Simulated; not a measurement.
# LiAlO2 (R-3m, No. 166; cell taken from a computed entry)

These are PBE (plane waves, PAW) values and carry that method's errors.

Run with plane-wave cutoff 500 eV, 16×16×16 k mesh, Fermi–Dirac smearing 0.05 eV, scalar-relativistic PAW data made under PBE.

Cell: relaxed at this level.

| Quantity | Result |
|---|---|
| equilibrium volume per atom | 8.27 Å³/atom |
| equilibrium lattice constant a | 2.826 Å |
| lattice parameter c | 14.351 Å |
| band gap | 6.17 eV (on the SCF k mesh) |

Note: the relaxation could not lower the start's symmetry, so the cell can be a saddle point above a distorted one.

The computed numbers hold no vibrational or temperature effects.

The result took about 50 core-seconds (a rough figure).
